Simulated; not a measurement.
A stack in vacuum: Ir-slab (2×2) on ZrB2(0001), Zr-ended-slab (√3×√3), started at antiparallel, shifted by (2/3,1/3) (layers strained to one cell); the local minimum reached from a spacing of 2.8 Å, and another start can end elsewhere.

Computed with PBE+D3(BJ) (plane waves to 420 eV, PAW). No spin–orbit coupling. Its k-point mesh 7×7×1, Fermi–Dirac width 0.05 eV. A dipole correction is on.

### Question
Predict its spacing and binding.

### Answer
gap between facing atomic planes: 2.33 Å
step of the vacuum level across the stack (top less bottom): +0.99 eV
interaction energy of the frozen layers: -406.7 meV/Å²
interaction energy without the D3 term at this geometry: -313.7 meV/Å²
work functions of the lower and upper faces: 4.49 and 5.48 eV
